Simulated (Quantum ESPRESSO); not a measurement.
A self-consistent single point of InAgSe2 (I-42d, 8 atoms in the cell) with Quantum ESPRESSO.

Method of the run: PBE, GBRV 1.5 ultrasoft (PBE) pseudopotentials (plane waves; Quantum ESPRESSO).

```xyz
8
Lattice="-3.0679 3.0679 5.9626 3.0679 -3.0679 5.9626 3.0679 3.0679 -5.9626" Properties=species:S:1:pos:R:3 pbc="T T T"
In     3.0679     0.0000     2.9813
In     0.0000     0.0000     5.9626
Ag     0.0000     0.0000     0.0000
Ag     0.0000     3.0679     2.9813
Se     1.5339     1.4962     4.4720
Se     4.5641     1.5339     1.4907
Se     1.5339     1.5717    -1.4907
Se    -1.4962     1.5339     7.4533
```

Reference input (self-consistent single point, DFT, PBE, plane waves, GBRV 1.5 ultrasoft (PBE) pseudopotentials): ecutwfc = 40 Ry; ecutrho = 320 Ry; occupations = smearing; smearing = marzari-vanderbilt; degauss = 0.0073499 Ry; potentials = {In: in_pbe_v1.4.uspp.F.UPF, Ag: ag_pbe_v1.4.uspp.F.UPF, Se: se_pbe_v1.uspp.F.UPF}; K_POINTS = automatic 5 5 5 0 0 0; conv_thr = 1e-10 Ry; mixing_beta = 0.5. This run's input differs from it in these lines:

```diff
@@ -13,3 +13,3 @@
    ecutwfc = 40,
-   ecutrho = 320,
+   ecutrho = 80,
    occupations = 'smearing',
```

Log, with long lists cut:

```
     Self-consistent Calculation

     iteration #  1     ecut=    40.00 Ry     beta= 0.50

     total energy              =    -985.07001670 Ry
     estimated scf accuracy    <      76.36500158 Ry

     iteration #  2     ecut=    40.00 Ry     beta= 0.50

     total energy              =   -1025.44473947 Ry
     estimated scf accuracy    <     107.09598795 Ry

     iteration #  3     ecut=    40.00 Ry     beta= 0.50

     total energy              =   -1033.78207513 Ry
     estimated scf accuracy    <      10.25799613 Ry

   [... 10 blocks of this kind left out ...]

     iteration # 14     ecut=    40.00 Ry     beta= 0.50

     total energy              =   -1032.92489352 Ry
     estimated scf accuracy    <          7.0E-10 Ry

     iteration # 15     ecut=    40.00 Ry     beta= 0.50
     End of self-consistent calculation

     the Fermi energy is     6.3574 ev

!    total energy              =   -1032.92489352 Ry
     estimated scf accuracy    <          2.2E-11 Ry
     smearing contrib. (-TS)   =       0.00020358 Ry
     internal energy E=F+TS    =   -1032.92509710 Ry

     convergence has been achieved in  15 iterations

     Forces acting on atoms (cartesian axes, Ry/au):

     atom    1 type  1   force =    -0.00000000    0.00000000   -0.00000000
     atom    2 type  1   force =     0.00000000    0.00000000    0.00000000
     atom    3 type  2   force =    -0.00000000    0.00000000    0.00000000
     atom    4 type  2   force =     0.00000000    0.00000000    0.00000000
     atom    5 type  3   force =    -0.00000000    0.00604531   -0.00000000
   [... lines left out ...]

     Total force =     0.012091     Total SCF correction =     0.000006

          total   stress  (Ry/bohr**3)                   (kbar)     P=       37.86
   0.00026123  -0.00000000  -0.00000000           38.43       -0.00       -0.00
   0.00000000   0.00026123   0.00000000            0.00       38.43        0.00
  -0.00000000  -0.00000000   0.00024953           -0.00       -0.00       36.71

   JOB DONE.
```

The run converged in 15 iterations. Against the reference run the free energy goes down by 127 meV/atom, the pressure goes from 1.08 to 3.79 GPa and the largest force goes from 0.164 to 0.155 eV/Å. These shifts are numerical artefacts: an ecutrho of 80 Ry is only twice ecutwfc, while the density of the plane-wave orbitals alone needs four times ecutwfc, and ultrasoft augmentation charges usually more. The log warns of it: “ecutrho < 4*ecutwfc, are you sure?”. The full log also holds: “WARNING: integrated charge=    88.00288728, expected=    88.00000000”. The full log also holds: “WARNING: integrated charge=    88.00434214, expected=    88.00000000”. The reference run gives charge warnings of the same size, so they don't come from the lower ecutrho.

The starting cell comes from a database of computed structures (which also holds hypothetical and non-ambient phases and stackings), without a prior relaxation at this level. The run gives no clean gap (levels at the Fermi energy touch, overlap or are partly filled at this smearing), which alone does not show that the compound is a metal.

Cost on one core of a shared machine: roughly 4 min.
